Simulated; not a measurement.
Step 2 of the relaxation of Ag interstitial in orthorhombic CsPbBr3, charge +1: positions (Å) and forces (eV/Å). The numbers are results of PBE, PAW (plane waves to 420 eV), not measurements. 1×2×1 shifted k-points, no spin polarisation. The relaxation began from host sites, with small random moves. Other starts of this defect can end lower.

```
81
Lattice="17.0620 0.0000 0.0000 0.0000 11.8935 0.0000 0.0000 0.0000 16.5253" Properties=species:S:1:pos:R:3:forces:R:3 pbc="T T T"
Cs     0.4827     2.9887     8.1390   -0.0839    0.0677    0.0073
Cs     3.7692     8.8926     3.8996    0.0376   -0.0541   -0.1315
Cs     4.7891     2.9932     4.2516    0.0517    0.0677   -0.0849
Cs     8.0311     8.9237     0.1224    0.0026   -0.0188   -0.0040
Pb    -0.0554     0.0124     4.0847   -0.1703    0.0444   -0.1391
Pb    -0.0116     5.9383     4.1217   -0.0306   -0.0338   -0.0118
Pb     4.2678    -0.0042    -0.0057    0.0107    0.0283   -0.0125
Pb     4.2668     5.9442     0.0029    0.0301   -0.0194   -0.0228
Br     0.1094     8.9704     4.7586    0.1665    0.0058    0.1981
Br     1.7428     6.3913     1.6713   -0.0164    0.0150    0.0274
Br     1.7374    11.4473     1.6754   -0.0016   -0.0081    0.0165
Br     2.5246     0.5059     5.7654   -0.0339   -0.0015   -0.0203
Br     2.5296     5.5009     5.8059    0.0034   -0.0045    0.0134
Br     4.1564     2.9708     0.5912   -0.0025    0.0026   -0.0055
Br     4.3963     8.9001     7.6175   -0.0427    0.0069   -0.0444
Br     6.0137     6.3965     2.4670   -0.0059   -0.0132   -0.0086
Br     6.0015    11.4388     2.4652    0.0026    0.0123    0.0199
Br     6.7900     0.4577     6.5909   -0.0926    0.0126    0.1116
Br     6.7723     5.4957     6.5972   -0.0359    0.0080    0.0349
Br     8.4237     2.9752     3.5538   -0.0054   -0.0327    0.0115
Cs     0.4998     2.9825    16.3955    0.0101    0.0129   -0.0065
Cs     3.7679     8.9183    12.2867   -0.0059   -0.0506    0.0731
Cs     4.7808     2.9834    12.5427    0.0028    0.0362    0.0885
Cs     8.0559     8.9148     8.4029    0.0935   -0.0310    0.0023
Pb    -0.0394     0.0032    12.4309   -0.1275    0.0065    0.1562
Pb    -0.0003     5.9415    12.4037   -0.0285    0.0015    0.0376
Pb     4.4342     0.1557     8.3441    0.5474    0.2352    0.1720
Pb     4.2677     5.9132     8.2650    0.0133   -0.0092    0.0093
Br     0.1111     8.9228    12.9756    0.0064    0.0166   -0.0264
Br     1.7498     6.4049     9.9203    0.0309    0.0344   -0.0544
Br     1.7055    11.4426     9.8603    0.0595   -0.0869   -0.1959
Br     2.5132     0.4502    14.0464    0.0055   -0.0094   -0.0257
Br     2.5176     5.5024    14.0585    0.0049    0.0000   -0.0035
Br     4.1576     2.9918     8.8670   -0.0125   -0.0440    0.0459
Br     4.3659     8.9255    15.9434   -0.0051   -0.0085    0.0170
Br     6.0033     6.4077    10.7167   -0.0396    0.0170   -0.0522
Br     6.0183    11.4348    10.7368   -0.1138   -0.0051   -0.0893
Br     6.7904     0.4474    14.8586   -0.0177   -0.0034   -0.0094
Br     6.7794     5.5023    14.8535   -0.0086   -0.0004   -0.0080
Br     8.4148     2.9701    11.8116   -0.0054   -0.0171   -0.0107
Cs     9.0497     2.9825     8.1342    0.0425    0.0287    0.0026
Cs    12.2822     8.9168     4.0050   -0.0102   -0.0177   -0.0025
Cs    13.2862     2.9725     4.2595   -0.0196    0.0183   -0.0013
Cs    16.5625     8.9144     0.1230   -0.0006   -0.0177   -0.0208
Pb     8.5397    -0.0055     4.1126    0.1024   -0.0172   -0.1230
Pb     8.5445     5.9432     4.1258    0.0376    0.0095   -0.0336
Pb    12.7938    -0.0008    -0.0056   -0.0802    0.0059   -0.0074
Pb    12.7989     5.9484    -0.0026   -0.0309   -0.0052   -0.0183
Br     8.6312     8.9181     4.7179   -0.0149    0.0298    0.0113
Br    10.2808     6.3954     1.6661   -0.0112    0.0013    0.0206
Br    10.2688    11.4422     1.6660   -0.0009    0.0098    0.0236
Br    11.0529     0.4439     5.7974   -0.0172   -0.0041    0.0002
Br    11.0568     5.4941     5.7975   -0.0127    0.0040    0.0051
Br    12.6883     2.9774     0.5795    0.0150   -0.0196   -0.0066
Br    12.8936     8.9170     7.6754    0.0127    0.0099    0.0107
Br    14.5492     6.3982     2.4625    0.0389    0.0113    0.0329
Br    14.5421    11.4348     2.4577    0.0365   -0.0015    0.0395
Br    15.3347     0.4522     6.5967    0.0401   -0.0253    0.0105
Br    15.3205     5.4936     6.5862    0.0151    0.0165    0.0030
Br    16.9532     2.9819     3.5558    0.0161    0.0387    0.0059
Cs     9.0353     2.9809    16.3881   -0.0059    0.0144    0.0072
Cs    12.2984     8.9198    12.2629   -0.0079   -0.0132    0.0090
Cs    13.2891     2.9747    12.5294   -0.0016    0.0214   -0.0103
Cs    16.4890     8.9027     8.4184   -0.4272   -0.2419    0.1464
Pb     8.5507     0.0087    12.4131    0.1364    0.0203    0.0901
Pb     8.5359     5.9524    12.3945    0.0288   -0.0121    0.0438
Pb    12.7818     0.0031     8.2632   -0.0140    0.0060    0.0035
Pb    12.7930     5.9469     8.2705   -0.0249   -0.0182   -0.0141
Br     8.6324     8.9174    12.9728   -0.0096    0.0295   -0.0194
Br    10.2710     6.4019     9.9275    0.0076   -0.0049   -0.0083
Br    10.2754    11.4386     9.9363   -0.0025    0.0059   -0.0114
Br    11.0526     0.4600    14.0629   -0.0202   -0.0134   -0.0069
Br    11.0439     5.4932    14.0656   -0.0035    0.0079   -0.0041
Br    12.6879     2.9671     8.8498    0.0075    0.0002   -0.0060
Br    12.9013     8.9292    15.9418    0.0045    0.0079    0.0096
Br    14.5437     6.4026    10.7194    0.0239    0.0084   -0.0030
Br    14.5441    11.4429    10.7321    0.0165   -0.0074   -0.0097
Br    15.3137     0.4520    14.8512    0.0631   -0.0034   -0.0604
Br    15.3235     5.5007    14.8517    0.0078    0.0001   -0.0121
Br    16.9647     2.9653    11.8119    0.0085   -0.0147   -0.0117
Ag     2.1967    10.3307     7.3767   -0.1393   -0.0488   -0.1605
```

The cell's energy here lies 0.49 eV above the relaxed end, reached after 9 steps.
